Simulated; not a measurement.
# The (21-31) surface of trigonal Se in its 1x1 cell, relaxed from an ideal cut (the real face may reconstruct), with unlike faces, outermost plane spacing 0.11 Å in the ideal cut (in the relaxation 1 Se–Se bonds formed)

Level of theory: PBE with D3(BJ) dispersion (plane waves to 420 eV, PAW).

Model: 27-atom slab, 11.2 Å thick at the start, 4x3x1 mesh, Fermi-Dirac 0.025 eV, dipole correction, all atoms relaxed; no symmetry held; no spin, no spin-orbit, no U.

```
Quantity                                                                                      Value
-------------------------------------------------------------------  ------------------------------
surface energy (mean of two unlike faces)                                                 0.42 J/m²
surface energy before relaxation (mean of two unlike faces)                               0.49 J/m²
ionisation potential (bulk valence edge below the top vacuum level)                         5.48 eV
electron affinity (the ionisation potential less the bulk band gap)                         5.01 eV
gap of the slab on its k-mesh                                                               0.51 eV
highest filled level below the top vacuum level                                             4.97 eV
energy released by relaxation                                                               0.50 eV
cost                                                                 around 29 core-minutes (rough)
```
